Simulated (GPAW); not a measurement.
**Short convergence ladders for the (001) slab of Lu (cut from a parent of space group no. 194; 2 atoms in the cell)**

```yaml
crystal:
  lattice:
    - [3.48250, 0.00000, 0.00000]
    - [-1.74125, 3.01593, 0.00000]
    - [0.00000, 0.00000, 16.76120]
  atoms:
    - { symbol: Lu, position: [0.66667, 0.33333, 0.58237] }
    - { symbol: Lu, position: [0.33333, 0.66667, 0.41763] }
```

Base method: GPAW with PBE, LCAO dzp, GPAW PAW datasets PBE (gpaw-data 1.0.1).

Base settings: mode = lcao; h = 0.2 Å; basis = dzp; xc = PBE; kpts = 5 5 1; mesh shift (steps) = 0 0 0; occupations.name = methfessel-paxton; occupations.width = 0.1 eV; occupations.order = 0; symmetry.symmorphic = false.

**The vacuum**

The mesh stays at the base's, so the ladder's end is converged at best in this setting alone.

Only quantities that move along the ladder and can be compared are tabulated; forces are left out, as grid noise moves with the cell.

```tsv
vacuum between outermost atoms (Å)	free energy less the last step's (meV/atom)
3.0	-897.44
5.0	-320.26
14.0	-0.02
30.0	0.00
```

Smallest vacuum between outermost atoms (Å) that holds the free energy within 2 meV/atom of the last step, with all finer ones: 14.0; the step before is off by 320 meV/atom.

**The k-point mesh**

Only quantities that move along the ladder and can be compared are tabulated.

```tsv
kpts	free energy less the last step's (meV/atom)	largest difference of a force vector from the last step's (eV/Å)
2 2 1	-405.78	0.330
4 4 1	63.05	0.158
5 5 1	-24.03	0.007
20 20 1	0.00	0.000
```

Coarsest kpts that holds the forces within 0.02 eV/Å of the last step, with all finer ones: 5 5 1; the step before is off by 0.16 eV/Å.

Coarsest kpts that holds the free energy within 5 meV/atom: not settled: the last two steps still differ by 24 meV/atom, over half the tolerance, so the ladder does not show it.

**The real-space grid spacing**

The mesh stays at the base's, so the ladder's end is converged at best in this setting alone.

Only quantities that move along the ladder and can be compared are tabulated.

| h | free energy less the last step's (meV/atom) | largest difference of a force vector from the last step's (eV/Å) |
|---|---|---|
| 0.283 Å | 269.16 | 0.080 |
| 0.239 Å | 191.18 | 0.069 |
| 0.2 Å | 37.16 | 0.007 |
| 0.141 Å | 0.00 | 0.000 |

Coarsest h that holds the forces within 0.02 eV/Å of the last step, with all finer ones: 0.2 Å; the step before is off by 0.069 eV/Å.

Coarsest h that holds the free energy within 5 meV/atom: not settled: the last two steps still differ by 37 meV/atom, over half the tolerance, so the ladder does not show it.

On the base run: the starting cell has typed, rounded lattice constants, without a prior relaxation at this level. The slab is cut from that crystal, and its faces are unrelaxed. Its lattice was rescaled by up to half a per cent. Values carry the incompleteness of an atom-centred basis. Without a gap this mesh is coarse (it stands for a supercell whose shortest in-plane vector is 17 Å).
